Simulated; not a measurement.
Structures of equal composition on the (100) surface of rock-salt TaC: B on all C sites of the second plane; B on all C sites of the top plane. The slabs share one bottom face, and each structure is named by its start. These are constructed structures in small cells; real faces may alloy, dewet or reconstruct in larger ones, and not all known structures of the face are among them. Slabs of 12 atoms in six planes, Fermi-Dirac smearing of 0.1 eV. Bottom of the slabs: a bare face, its two planes held. Relaxed from the named starts with such symmetry as they have, on meshes of like density; energies extrapolated to zero smearing; no spin-orbit coupling, no U. Spin-polarised runs, if any, are marked in brackets, and their order is one that fits the cell; the others ran without spin.

Host crystal: rock-salt TaC, a metal or without a clear band gap (PBE).

Level of theory: PBE (plane waves to 420 eV, PAW).

Question: Rank these by energy per 1x1 cell (lowest first), as PBE gives it.

Answer: B on all C sites of the second plane (0.000 eV), B on all C sites of the top plane (0.062 eV)
